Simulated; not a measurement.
Base system: GaN in the wurtzite structure (space group P6_3mc, No. 186; a = 3.1827 Å, c = 5.1857 Å).

Calculations: PBEsol (plane waves to 420 eV, PAW, no spin-orbit coupling), earlier PAW set.

Carriers are added at fixed cell with a uniform background; the Fermi–Dirac width is that of 300 K.

One change was made to it. Results:

```csv
quantity,base,after
gap between the host's bands,1.88 eV,1.80 eV
gap character,direct at Γ,direct at Γ
Fermi level relative to the doped band's edge (positive inside the band; to 0.05 eV),–,+2.20 eV
```

### Question
Which of these changes matches the shifts?
(A) electrons 5.0×10^21 cm⁻³
(B) holes 1.5×10^21 cm⁻³
(C) electrons 1.5×10^21 cm⁻³
(D) holes 1.0×10^22 cm⁻³

### Answer
A, electrons 5.0×10^21 cm⁻³. For comparison, the Fermi level from band edge in the other runs: electrons 1.5×10^21 cm⁻³ gives +1.45 eV; holes 1.0×10^22 cm⁻³ gives +0.55 eV; holes 1.5×10^21 cm⁻³ gives +0.20 eV.

Charged cell with a jellium background: band edges are those of the host's band count, energies are not comparable with the neutral cell, and many-body gap narrowing is missing. Whether these cells are dynamically stable was not tested.

The program is an electronic-structure code.
